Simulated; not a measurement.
# BaO: isotropic strain +3.62 %

The reference is BaO in the rock salt structure (space group Fm-3m, No. 225; a = 5.573 Å).

Modification: an isotropic linear strain of +3.62 %; the atoms relax in the strained cell.

Level of theory: PBE, no SOC. Γ-centred 10×10×10 mesh, Fermi–Dirac width 0.05 eV.

The volume per atom increases by 2.44 Å³ (21.64 Å³ → 24.08 Å³) and the space group remains Fm-3m (No. 225). The shortest interatomic distance rises by 10.1 pm, from 278.7 pm to 288.8 pm and the energy grows by 48 meV/atom. The pressure falls by 57.8 kbar (0.1 kbar → -57.7 kbar) and the band gap rises by 0.27 eV, from 2.10 eV to 2.37 eV.

Final structure:

```xyz
2
Lattice="0.0000 2.8876 2.8876 2.8876 0.0000 2.8876 2.8876 2.8876 0.0000" Properties=species:S:1:pos:R:3 pbc="T T T"
O      0.0000     0.0000     0.0000
Ba     2.8876     2.8876     2.8876
```

Cost of the whole job for the changed cell (relaxation, final SCF and bands): around 11 core-seconds (rough).

Whether these cells are dynamically stable was not tested.
